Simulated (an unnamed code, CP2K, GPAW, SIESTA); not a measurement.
One structure in several programs: Ga (Cmce, 4 atoms in the cell)

Self-consistent single point.

```yaml
crystal:
  lattice:
    - [2.23154, -3.82558, 0.00000]
    - [2.23154, 3.82558, 0.00000]
    - [0.00000, 0.00000, 4.58739]
  atoms:
    - { symbol: Ga, position: [0.65570, 0.34430, 0.41540] }
    - { symbol: Ga, position: [0.34430, 0.65570, 0.58460] }
    - { symbol: Ga, position: [0.84430, 0.15570, 0.91540] }
    - { symbol: Ga, position: [0.15570, 0.84430, 0.08460] }
```

Shared settings, as the unnamed code writes them: kpoints.mp_grid.grid = 6 6 5; scf.occupations.method = fermi_dirac; scf.occupations.width = 0.136 eV. Potentials and cutoffs stand in the table.

| code | model | pressure (GPa) | largest force (eV/Å) | cutoff |
|---|---|---|---|---|
| SIESTA | GGA PBEsol, numerical atomic orbitals DZP, PseudoDojo PBEsol standard norm-conserving potentials (rewritten from UPF to PSML) | -0.73 | 0.129 | grid 300 Ry |
| CP2K | PBEsol, GPW, DZVP-MOLOPT-SR-GTH basis, GTH-PBE potentials (GTH_POTENTIALS) | -1.21 | 0.082 | grid 600 Ry |
| unnamed code | PBEsol, default PAW files made with PBE | -1.55 | 0.015 | 420 eV |
| GPAW | PBEsol, GPAW PAW datasets PBEsol (made by gpaw-setup) | -0.68 | 0.023 | 600 eV |

The spread over the programs that give each value: pressure within 0.87 GPa; largest force within 0.114 eV/Å.

GPAW's dataset keeps gallium's 3d electrons in the frozen core (12 electrons in the cell), while the other three programs treat them as valence (52 electrons), so the pressures don't differ by basis alone. SIESTA and CP2K use small atom-centred bases, whose incompleteness enters pressures, forces and empty levels differently from a plane-wave cutoff. The unnamed code's pressure is given at a fixed set of plane waves, as the other plane-wave codes print theirs; with its correction for the finite basis it is -1.51 GPa. In the force vectors, SIESTA (by 0.129) and CP2K (by 0.098) lie more than 0.08 eV/Å from the median of the plane-wave programs.

The starting cell comes from a database of computed structures (which also holds hypothetical and non-ambient phases and stackings), without a prior relaxation at this level. Its lattice was rescaled by a random factor within 2.5 % of one.

Left out of this page: Elk (not drawn, or without a comparable value); FLEUR (with a known weakness of the program).

Keys are those of the unnamed code.
